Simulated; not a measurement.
Antifluorite Na2O was calculated with PBE (plane waves, PAW).

Numerical settings: plane-wave cutoff 520 eV, 10×10×10 k mesh, Fermi–Dirac smearing 0.01 eV, scalar-relativistic PAW data made under PBE.

Equation-of-state points:

| V (Å³/atom) | E − E_lowest (meV/atom) | P (GPa) |
|---|---|---|
| 13.689 | 8.29 | 3.21 |
| 13.980 | 3.55 | 2.02 |
| 14.271 | 0.86 | 0.96 |
| 14.562 | 0.00 | 0.00 |
| 14.854 | 0.79 | -0.86 |
| 15.145 | 3.07 | -1.63 |
| 15.436 | 6.69 | -2.33 |

Question: Estimate the bulk modulus from the pressures at 14.271 and 14.854 Å³/atom, and compare it with a fit to all energies.

Answer: B = −V dP/dV. Between V = 14.271 and 14.854 Å³/atom, dP/dV = (-0.86 − (0.96))/(14.854 − 14.271) = -3.12 GPa per Å³/atom; at the midpoint 14.562 Å³/atom this gives B ≈ 45.5 GPa. The third-order Birch–Murnaghan fit gives V0 = 14.563 Å³/atom, B0 = 45.4 GPa, B′ = 4.3, which lies within 1 % of that estimate.

Measured, for comparison: equilibrium volume per atom 14.25 Å³/atom (room temperature, not corrected to a static lattice; as tabulated in Shukla et al. (1998), arXiv:cond-mat/9803380). Computed less measured: equilibrium volume per atom +2.2 %.

The result took roughly 23 core-seconds.
